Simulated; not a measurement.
Consider the energy of configuration A over configuration B. The value is E(A) − E(B).

Cell A: a sheet of composition Al16AgO24 laid out as a (0001) plane of Al2O3 (corundum, R-3c), 41 atoms, hexagonal cell of 9.62 Å (80.1 Å²), symmetry P1 within 0.02 Å, 4.7 Å thick under 17 Å of vacuum, in-plane vectors held at the crystal's; planes from bottom to top: Al4O12 | Al8 | Al4O12 | Ag, its two faces unlike (dipole correction applied); added, foreign or displaced atoms, above the top plane and within the planes: two times Al bound to 3 O at 1.71 Å; Al bound to 3 O at 1.71–1.73 Å; Al bound to 3 O at 1.73–1.75 Å, with Ag bridging this Al and a surface O; a model cell; spin state with PBE: net moment 1.0 μB a cell, k-point mesh 3×3×1.
```yaml
crystal:
  lattice:
    - [9.61749, 0.00000, 0.00000]
    - [-4.80874, 8.32899, 0.00000]
    - [0.00000, 0.00000, 21.52221]
  atoms:
    - { symbol: Al, position: [0.33730, 0.16870, 0.39686] }
    - { symbol: Al, position: [0.17077, 0.33692, 0.46299] }
    - { symbol: Al, position: [0.33848, 0.17080, 0.52663] }
    - { symbol: Al, position: [0.00570, 0.00401, 0.46075] }
    - { symbol: O, position: [0.33844, 0.99457, 0.41180] }
    - { symbol: O, position: [0.01421, 0.34620, 0.41191] }
    - { symbol: O, position: [0.16435, 0.17247, 0.41170] }
    - { symbol: O, position: [0.33963, 0.34699, 0.51304] }
    - { symbol: O, position: [0.15974, 0.49337, 0.51346] }
    - { symbol: O, position: [0.01251, 0.16881, 0.51226] }
    - { symbol: Al, position: [0.33692, 0.67079, 0.39640] }
    - { symbol: Al, position: [0.16983, 0.83734, 0.46199] }
    - { symbol: Al, position: [0.33389, 0.66975, 0.52584] }
    - { symbol: Al, position: [0.00278, 0.50348, 0.46199] }
    - { symbol: O, position: [0.33813, 0.49810, 0.41407] }
    - { symbol: O, position: [0.01540, 0.84776, 0.41045] }
    - { symbol: O, position: [0.16301, 0.67033, 0.41231] }
    - { symbol: O, position: [0.33709, 0.84659, 0.51306] }
    - { symbol: O, position: [0.16309, 0.99629, 0.51218] }
    - { symbol: O, position: [0.01023, 0.67045, 0.51124] }
    - { symbol: Al, position: [0.83894, 0.17218, 0.39676] }
    - { symbol: Al, position: [0.67201, 0.33705, 0.46085] }
    - { symbol: Al, position: [0.83824, 0.17049, 0.52649] }
    - { symbol: Al, position: [0.50436, 0.00389, 0.46286] }
    - { symbol: O, position: [0.83826, 0.99669, 0.41063] }
    - { symbol: O, position: [0.51176, 0.34429, 0.41096] }
    - { symbol: O, position: [0.66241, 0.16876, 0.41172] }
    - { symbol: O, position: [0.83704, 0.34480, 0.51229] }
    - { symbol: O, position: [0.66759, 0.49958, 0.50882] }
    - { symbol: O, position: [0.51395, 0.17150, 0.51231] }
    - { symbol: Al, position: [0.83667, 0.67055, 0.40413] }
    - { symbol: Al, position: [0.67305, 0.83824, 0.46066] }
    - { symbol: Al, position: [0.83902, 0.67013, 0.53625] }
    - { symbol: Al, position: [0.50539, 0.50278, 0.46129] }
    - { symbol: O, position: [0.83800, 0.49328, 0.41053] }
    - { symbol: O, position: [0.51122, 0.84367, 0.41338] }
    - { symbol: O, position: [0.65812, 0.67021, 0.41086] }
    - { symbol: O, position: [0.83838, 0.84080, 0.50836] }
    - { symbol: O, position: [0.66354, 0.99394, 0.51276] }
    - { symbol: O, position: [0.51348, 0.67092, 0.51650] }
    - { symbol: Ag, position: [0.64012, 0.68255, 0.61467] }
```

Cell B: a sheet of composition Al16AgO24 laid out as a (0001) plane of Al2O3 (corundum, R-3c), 41 atoms, hexagonal cell of 9.62 Å (80.1 Å²), symmetry P3 within 0.02 Å, 4.5 Å thick under 16 Å of vacuum, in-plane vectors held at the crystal's; planes from bottom to top: Al4O12 | Al8 | Al4O12 | Ag, its two faces unlike (dipole correction applied); added, foreign or displaced atoms, above the top plane and within the planes: four times Al bound to 3 O at 1.71 Å; Al bound to 6 O at 1.90 Å; Ag over a hollow of 3 O, its nearest neighbours, with 4 Al further off at 3.22 Å; a model cell; spin state with PBE: net moment 1.0 μB a cell, k-point mesh 3×3×1.
```yaml
crystal:
  lattice:
    - [9.61749, 0.00000, 0.00000]
    - [-4.80874, 8.32899, 0.00000]
    - [0.00000, 0.00000, 20.52933]
  atoms:
    - { symbol: Al, position: [0.33282, 0.16451, 0.41722] }
    - { symbol: Al, position: [0.16561, 0.33345, 0.48242] }
    - { symbol: Al, position: [0.33427, 0.16735, 0.55511] }
    - { symbol: Al, position: [0.00098, 0.00061, 0.48414] }
    - { symbol: O, position: [0.33292, 0.98962, 0.43191] }
    - { symbol: O, position: [0.00776, 0.34218, 0.43065] }
    - { symbol: O, position: [0.15826, 0.16648, 0.43107] }
    - { symbol: O, position: [0.33568, 0.34219, 0.53404] }
    - { symbol: O, position: [0.15971, 0.49195, 0.53558] }
    - { symbol: O, position: [0.00893, 0.16754, 0.53639] }
    - { symbol: Al, position: [0.33169, 0.66718, 0.41722] }
    - { symbol: Al, position: [0.16667, 0.83333, 0.48526] }
    - { symbol: Al, position: [0.33308, 0.66573, 0.55511] }
    - { symbol: Al, position: [0.99939, 0.50037, 0.48414] }
    - { symbol: O, position: [0.33177, 0.49058, 0.42844] }
    - { symbol: O, position: [0.01038, 0.84330, 0.43191] }
    - { symbol: O, position: [0.15670, 0.66708, 0.43191] }
    - { symbol: O, position: [0.33377, 0.84056, 0.53763] }
    - { symbol: O, position: [0.15944, 0.99321, 0.53763] }
    - { symbol: O, position: [0.00679, 0.66623, 0.53763] }
    - { symbol: Al, position: [0.83333, 0.16667, 0.41555] }
    - { symbol: Al, position: [0.66655, 0.33216, 0.48242] }
    - { symbol: Al, position: [0.83333, 0.16667, 0.55177] }
    - { symbol: Al, position: [0.49963, 0.99902, 0.48414] }
    - { symbol: O, position: [0.83442, 0.99224, 0.43065] }
    - { symbol: O, position: [0.50942, 0.34119, 0.42844] }
    - { symbol: O, position: [0.65782, 0.16558, 0.43065] }
    - { symbol: O, position: [0.83246, 0.34139, 0.53639] }
    - { symbol: O, position: [0.65781, 0.49348, 0.53404] }
    - { symbol: O, position: [0.50805, 0.16776, 0.53558] }
    - { symbol: Al, position: [0.83549, 0.66831, 0.41722] }
    - { symbol: Al, position: [0.66784, 0.83439, 0.48242] }
    - { symbol: Al, position: [0.83265, 0.66692, 0.55511] }
    - { symbol: Al, position: [0.50000, 0.50000, 0.47795] }
    - { symbol: O, position: [0.83352, 0.49178, 0.43107] }
    - { symbol: O, position: [0.50822, 0.84174, 0.43107] }
    - { symbol: O, position: [0.65881, 0.66823, 0.42844] }
    - { symbol: O, position: [0.83224, 0.84029, 0.53558] }
    - { symbol: O, position: [0.65861, 0.99107, 0.53639] }
    - { symbol: O, position: [0.50652, 0.66432, 0.53404] }
    - { symbol: Ag, position: [0.50000, 0.50000, 0.63533] }
```

All numbers come from an electronic-structure code, plane waves with PAW, the program's default PAW set, cutoff 420 eV. The structures are at rest with PBE, within the held lattices; other levels are single points on them. HSE06 runs on coarser k-point meshes, mended by the PBE difference between the two meshes. Neutral cells; Fermi-Dirac smearing of at most 0.05 eV in the solids, energies taken to zero width. The lattices are those relaxed with PBE or held as stated, so at other levels the solids can be strained, which adds to the spread. Larger cells are relaxed from a start prepared with the learned potential CHGNet, on a coarser mesh till forces fall under 0.03 eV/Å, which some starts already meet. A dispersion term (D3(BJ), or D4 for r2SCAN) was computed beside these levels and is taken off wherever the name lacks it. The PAW files were made for PBE and serve at the other functionals too. Space groups of crystals are read within 0.01 Å. No zero-point or thermal terms. The structures are the rest points that the relaxations reached, not proven lowest. No search over spin orders was made beyond those shown. Values are for these cell sizes. Cell B has symmetry P3 within 0.02 Å and got no random move, so less symmetric positions, which may lie lower, weren't tried.

Problem. What is the computed value (PBE)?

Solution. -0.12 eV for A less B, so A lies lower.

Problem. List the value at the remaining levels and say how far they part.

Solution. 
```tsv
Functional	value (eV)	less PBE
HSE06	-0.14	-0.02
```

The levels shown span only 0.02 eV, too little to tell them apart.
